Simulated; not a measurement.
Start from RbBr in the rock salt structure (space group Fm-3m, No. 225; a = 7.018 Å). Axes: x, y, z lie along the cube axes.

Calculations: PBE (PAW, no SOC).

Base values:

| Quantity | Result |
|---|---|
| Gap character | direct at Γ |

Modification: compressive biaxial strain of 2.08 % in the plane normal to [111], as in epitaxy on a mismatched substrate; the out-of-plane cell vector and the atoms relax.

Q: Predict the new in-plane stress.

A: The mean in-plane stress (compression positive) is +0.4 GPa.

Q: What happens to the gap character?

A: The gap character remains direct at Γ.

Q: What happens to the energy relative to the base?

A: The energy rises by 2.1 meV/atom.

Whether these cells are dynamically stable was not tested. k-point labels follow each cell's own Brillouin zone.
